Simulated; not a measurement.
The reference is a 24-atom supercell of C in the graphite type structure (space group P6_3/mmc, No. 194; a = 2.458 Å, c = 6.563 Å; layered, stacked along the Cartesian z axis) at its relaxed geometry.

Level of theory: PBEsol-D3(BJ), spin-orbit coupling left out.

Base values:

| Item | Value |
|---|---|
| Pressure | 0.0 GPa |
| Mean distance from the defect site to its nearest host atoms | 1.42 Å |

Now apply this change: a neutral C vacancy, atoms relaxed at fixed cell, starting from a slightly rattled geometry.

Task: Predict the new pressure.

Result: The pressure goes from zero to -5.5 GPa.

Task: What does the calculation give for the mean distance from the defect site to its nearest host atoms after the change?

Result: The mean distance from the defect site to its nearest host atoms hardly moves (1.42 Å against 1.41 Å).

The cell is small, so the values are those of an ordered compound at a high defect concentration; dilute-limit values will differ. The mesh was chosen for an insulator and is coarse for the gapless case. The defect cell is not spin-polarised.
